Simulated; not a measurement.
A structure of bismuthene on bismuthene (facing atoms over hollows or bridges; bismuthene a predicted or substrate-bound sheet, here free) off equilibrium:

```
CELL_PARAMETERS angstrom
      4.27875     0.00000     0.00000
     -2.13938     3.70551     0.00000
      0.00000     0.00000    24.83000
ATOMIC_POSITIONS crystal
  Bi 0.33333 0.66667 0.36246
  Bi 0.66667 0.33333 0.43254
  Bi 0.00000 0.00000 0.56746
  Bi 0.33333 0.66667 0.63754
```

Level of theory: PBE+D3(BJ) (plane waves to 420 eV, PAW). No spin–orbit coupling. Its k-point mesh 9×9×1, Fermi–Dirac width 0.01 eV. A dipole correction is on.

Task: What forces act on the atoms (eV/Å, in the order given)?

Result: 
| atom | Fx | Fy | Fz |
|---|---|---|---|
| Bi1 | 0.000 | 0.000 | 0.006 |
| Bi2 | 0.000 | 0.000 | 0.182 |
| Bi3 | 0.000 | 0.000 | -0.182 |
| Bi4 | 0.000 | 0.000 | -0.006 |
